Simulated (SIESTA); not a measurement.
Worked example: relaxation of cell and atoms of MnPd (P4/mmm, 2 atoms in the cell) in SIESTA.

Computed with LDA PW92, numerical atomic orbitals TZP, PseudoDojo LDA standard norm-conserving potentials (rewritten from UPF to PSML) (SIESTA 5.4.2).

```
CELL_PARAMETERS angstrom
      3.00107     0.00000     0.00000
      0.00000     3.00107     0.00000
      0.00000     0.00000     3.34348
ATOMIC_POSITIONS crystal
  Mn 0.00000 0.00000 0.00000
  Pd 0.50000 0.50000 0.50000
```
Moments meant for the start (each program seeds them in its own way; μB, in the order of the atoms Mn Pd): 4.0 0.0.

Reference input (self-consistent single point, DFT, LDA PW92, numerical atomic orbitals TZP, PseudoDojo LDA standard norm-conserving potentials (rewritten from UPF to PSML)): XC.functional = LDA; XC.authors = PW92; potentials = PseudoDojo LDA standard; PAO.BasisSize = TZP; PAO.EnergyShift = 0.01 Ry; MeshCutoff = 300 Ry; kgrid.MonkhorstPack = 9 9 8; OccupationFunction = FD; ElectronicTemperature = 1160.45 K; Spin = polarized; DM.InitSpin = [1 +4.00, 2 +0.00]; MaxSCFIterations = 150. This run's input differs from it in these lines:

```diff
@@ -46,2 +46,7 @@
 Diag.ParallelOverK           true
+MD.TypeOfRun                 Broyden
+MD.Steps                     40
+MD.MaxForceTol               0.02 eV/Ang
+MD.VariableCell              true
+MD.MaxStressTol              0.05 GPa
 WriteForces                  true
```

The program printed (abridged):

```
        iscf     Eharris(eV)        E_KS(eV)     FreeEng(eV)     dDmax    Ef(eV) dHmax(eV)
   scf:    1    -6588.920254    -6618.344070    -6618.423065  1.251428 -2.622915 22.865871
     spin moment: {S} , |S| = {        0.0        0.0    3.48319 }     3.48319
   scf:    2    -6635.462631    -6629.693519    -6629.742170  0.302068 -3.534803  7.840470
     spin moment: {S} , |S| = {        0.0        0.0    4.25949 }     4.25949
   scf:    3    -6631.422357    -6630.799120    -6630.835386  0.114937 -3.901323  2.894805
     spin moment: {S} , |S| = {        0.0        0.0    4.37127 }     4.37127
   [... lines left out ...]
     spin moment: {S} , |S| = {        0.0        0.0    4.43737 }     4.43737
   scf:   15    -6631.181439    -6631.181439    -6631.213449  0.000017 -4.298880  0.000497
     spin moment: {S} , |S| = {        0.0        0.0    4.43734 }     4.43734
   scf:   16    -6631.181439    -6631.181439    -6631.213449  0.000014 -4.298893  0.000353
     spin moment: {S} , |S| = {        0.0        0.0    4.43732 }     4.43732
   scf:   17    -6631.181439    -6631.181439    -6631.213449  0.000009 -4.298901  0.000252
     spin moment: {S} , |S| = {        0.0        0.0    4.43731 }     4.43731
SCF Convergence by DM+H criterion
max |DM_out - DM_in|         :     0.0000091384
max |H_out - H_in|      (eV) :     0.0002522883
SCF cycle converged after 17 iterations

Using DM_out to compute the final energy and forces

siesta: E_KS(eV) =            -6631.1814

siesta: E_KS - E_eggbox =     -6631.1814

siesta: Atomic forces (eV/Ang):
     1    0.000000    0.000000   -0.000000
     2    0.000000    0.000000    0.000000
   Tot    0.000000    0.000000    0.000000
   Max    0.000000
   Res    0.000000    sqrt( Sum f_i^2 / 3N )
   Max    0.000000    constrained

Stress tensor Voigt[x,y,z,yz,xz,xy] (kbar):      134.56      134.56      141.28        0.00        0.00        0.00
(Free)E + p*V (eV/cell)    -6633.7846
Target enthalpy (eV/cell)    -6631.2134

siesta: Stress tensor (static) (eV/Ang**3):
   [... lines left out ...]
siesta: Pressure (static):       -136.80285907  kBar
siesta: Pressure (total):       -136.80285907  kBar
No target stress found, assuming hydrostatic MD.TargetPressure.
Target stress (kBar)
outcell: Cell volume (Ang**3)        :     27.3890
        iscf     Eharris(eV)        E_KS(eV)     FreeEng(eV)     dDmax    Ef(eV) dHmax(eV)
siesta: Pressure (static):         -0.15356080  kBar
siesta: Pressure (total):         -0.15356080  kBar
outcell: Cell volume (Ang**3)        :     27.3890
siesta: FreeEng =     -6631.342044
   [... lines left out ...]
              0.183   0.186   0.773   0.768   0.707   0.768   0.681   0.048

              0.038   0.034   0.038   0.035   0.065   0.063   0.093   0.063

              0.075

mulliken: Qtot =       14.323

Mulliken Atomic Populations:
Atom #   charge [q] valence [e]      Sz [e]  Species
     1     0.712888   14.287112    4.031715  Mn
     2    -0.712888   18.712888    0.322814  Pd
 Total     0.000000                4.354529
```

The run converged. 

Summary of the result:
Free energy E − TS: -6631.3420 eV
Fermi level (on the code's own zero): -4.29 eV
Pressure: -0.02 GPa
Largest force (vector length): 0.001 eV/Å
Size of the cell's spin moment: 4.35 μB
Site moments (μB, in the program's spheres or projections): Mn 4.03, Pd 0.32
Final cell: a = b = 2.9055 Å, c = 3.2444 Å, α = β = γ = 90.00°
Final volume per atom: 13.69 Å³
Relaxation steps: 22

The starting cell comes from a database of computed structures (which also holds hypothetical and non-ambient phases and stackings), without a prior relaxation at this level. The magnetic order is ferromagnetic, the only order of the Mn moments that a cell with one Mn atom can hold. Real MnPd is antiferromagnetic, which needs a larger cell, so the relaxed cell, energy and moments here are not those of its ground state. Values carry the incompleteness of an atom-centred basis.

Cost on one core of a shared machine: roughly 20 min.
